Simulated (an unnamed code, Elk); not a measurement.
An unnamed-code input for a self-consistent single point of MoS2 (P1, 6 atoms in the cell) (DFT, LDA (PW92), plane waves, PAW files made with PBE):

Unnamed-code input:
```yaml
# MoS2
crystal:
  lattice:
    - [3.185430, 0.000000, 0.000000]
    - [-1.592715, 2.758663, 0.000000]
    - [0.000000, 0.000000, 13.178390]
  atoms:
    - { symbol: Mo, position: [0.003259, 0.002439, 0.250723] }
    - { symbol: Mo, position: [0.002928, -0.001559, 0.747783] }
    - { symbol: S, position: [0.324780, 0.665881, 0.367215] }
    - { symbol: S, position: [0.662269, 0.341437, 0.634649] }
    - { symbol: S, position: [0.664197, 0.325518, 0.866500] }
    - { symbol: S, position: [0.342566, 0.666285, 0.133129] }
kpoints:
  mp_grid: { grid: [6, 6, 2] }
hamiltonian:
  xc: lda
  pseudopotentials: { paw: { folder: ./paw }, kind: paw }
scf:
  occupations: { method: fixed }
output:
  forces: true
  eigenvalues: true
  stress: true
```

Problem. Write the same calculation as an input for Elk.

Solution. One input for the same self-consistent ground state (others would do too). It doesn't request the forces and stress that the unnamed-code input also asks for:

```
tasks
  0

xctype
  3

rgkmax
  7.0

rmtscf
  0.87

stype
  0

swidth
  0.0001

avec
    6.0195899597    0.0000000765    0.0000000000
   -3.0097950461    5.2131177872    0.0000000000
    0.0000000000    0.0000000000   24.9035478635

sppath
  './'

atoms
  2   : nspecies
  'Mo.in'   : spfname
  2   : natoms; atposl, bfcmt below
  0.0032590000  0.0024390000  0.2507230000    0.0 0.0 0.0
  0.0029280000  -0.0015590000  0.7477830000    0.0 0.0 0.0
  'S.in'   : spfname
  4   : natoms; atposl, bfcmt below
  0.3247800000  0.6658810000  0.3672150000    0.0 0.0 0.0
  0.6622690000  0.3414370000  0.6346490000    0.0 0.0 0.0
  0.6641970000  0.3255180000  0.8665000000    0.0 0.0 0.0
  0.3425660000  0.6662850000  0.1331290000    0.0 0.0 0.0

ngridk
  6 6 2
```

Basis, cutoffs, solver keys and any potentials are the target program's own. This input uses DFT, LDA (PW92), all-electron FP-LAPW, Elk's shipped species files, default APW+lo basis. LDA parametrisations can differ slightly between programs.

The starting cell comes from a database of computed structures (which also holds hypothetical and non-ambient phases and stackings), without a prior relaxation at this level. Its atoms were displaced at random from the sites of space group no. 194.
